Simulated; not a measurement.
Consider GaSe in the beta-GaS type structure (space group P6_3/mmc, No. 194; layered, stacked along the Cartesian z axis).

GaSe is modelled in the hexagonal space group P6₃/mmc (No. 194), Pearson symbol hP8. Cell: a = b = 3.705 Å, c = 15.508 Å, α = β = 90.00°, γ = 120.00°. Ga on 4f sees 3 Se at 2.443 Å (trigonal pyramidal). Se on 4f is coordinated by 3 Ga at 2.443 Å (trigonal pyramidal). (Neighbours: up to the widest gap in distance over summed covalent radii, below 1.35, at either atom; cation-cation and far metal-metal contacts left out.)

Calculations: PBEsol-D3(BJ) (PAW, without spin-orbit coupling).

Free-standing slabs (4 atom(s) a layer) normal to the stacking axis with 15 Å of vacuum; in-plane cell relaxed.

One change was made to it. Results:

```csv
quantity,base,after
gap character,–,"indirect, k = (0, 0.100, 0) in the run's primitive reciprocal basis → M"
excess energy per area of both faces (slab less bulk energy over the cell's area: twice a surface energy),–,0.49 J/m²
shortest interatomic distance,4.558 bohr,4.562 bohr
smallest direct gap,0.93 eV,1.76 eV
```

Problem. Name the change that was made.
(A) 1 layer
(B) 2 layers
(C) 3 layers

Solution. B, 2 layers. For comparison, the gap character in the other runs: 1 layer gives indirect, K–Γ (73 % along) → Γ; 3 layers gives indirect, Γ–M (12 % along) → M.

The excess energy carries the mismatch between the slab's and the bulk's meshes. No phonon test of stability was made. k-point labels follow each cell's own Brillouin zone.
